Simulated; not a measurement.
The structure below was relaxed with the program, r2SCAN+rVV10, PAW, cutoff 500 eV, no SOC.

```
CELL_PARAMETERS angstrom
      1.01075     0.58356     2.45446
     -1.01075     0.58356     2.45446
      0.00000    -1.16712     2.45446
ATOMIC_POSITIONS crystal
  H  0.16663 0.16663 0.16663
  H  0.83337 0.83337 0.83337
```

Problem. Find the space group and the Wyckoff positions.

Solution. Space group R-3m, hexagonal axes (No. 166); a = 2.0215 Å, b = 2.0215 Å, c = 7.3634 Å, α = 90.00°, β = 90.00°, γ = 120.00°

```json
[
 {"atom": "H", "site": "6c", "symmetry": "3m", "x": "0.0000", "y": "0.0000", "z": "0.1666"}
]
```

Relaxations started from symmetric cells, and stability against distortions was not tested. The cell is Bi, after this change: Bi → H; the result is a hypothetical phase, not in the database extracts checked. H changed shape or symmetry markedly on relaxing and may have left the parent's structure type.
